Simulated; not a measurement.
# TlBr: tensor shear ε_xy = +2.00 %

Start from TlBr in the CsCl type structure (space group Pm-3m, No. 221; a = 4.0532 Å). Axes: x, y, z lie along the cube axes.

One thing is altered: tensor shear ε_xy = +2.00 % (engineering shear γ = 0.0400), atoms relaxed at fixed cell.

Calculations: PBE (PAW; 420 eV plane waves; scalar-relativistic without spin-orbit coupling). Γ-centred 8×8×8 mesh, Fermi–Dirac width 0.05 eV.

```json
[
 {"quantity": "volume per atom", "base": "33.29 Å³", "changed": "33.28 Å³", "shift": "-0.01 Å³"},
 {"quantity": "space group", "base": "Pm-3m (No. 221)", "changed": "Cmmm (No. 65)", "shift": "–"},
 {"quantity": "shortest interatomic distance", "base": "3.510 Å", "changed": "3.464 Å", "shift": "-0.0466 Å"},
 {"quantity": "energy relative to the base (free energy F)", "base": "0 meV/atom", "changed": "+0.9 meV/atom", "shift": "+0.9 meV/atom"},
 {"quantity": "pressure (mean of the normal stresses, compression positive)", "base": "-0.1 kbar", "changed": "0.4 kbar", "shift": "+0.5 kbar"},
 {"quantity": "band gap", "base": "1.99 eV", "changed": "1.98 eV", "shift": "-0.019 eV"},
 {"quantity": "gap character", "base": "–", "changed": "direct at S", "shift": "–"},
 {"quantity": "electron mass", "base": "0.18 mₑ along k, 0.24 mₑ across (at X)", "changed": "0.18 mₑ along k, 0.24 mₑ across (at X)", "shift": "–"},
 {"quantity": "stress (xx, yy, zz, yz, xz, xy; compression positive)", "base": "–", "changed": "(0.04, 0.04, 0.05, 0.00, 0.00, -0.21) GPa", "shift": "–"}
]
```

Final structure:

```
CELL_PARAMETERS angstrom
      4.05322     0.08106     0.00000
      0.08106     4.05322     0.00000
      0.00000     0.00000     4.05322
ATOMIC_POSITIONS crystal
  Tl 0.00000 0.00000 0.00000
  Br 0.50000 0.50000 0.50000
```

With Tl present, leaving out spin-orbit coupling can change the band edges. The cells carry an imposed strain or load. Effective masses come from finite differences of ±0.01 Å⁻¹. Along k means along the line from Γ to the band edge. Stability against distortions was not tested. Labels are those of the standard path for the cell's own space group.
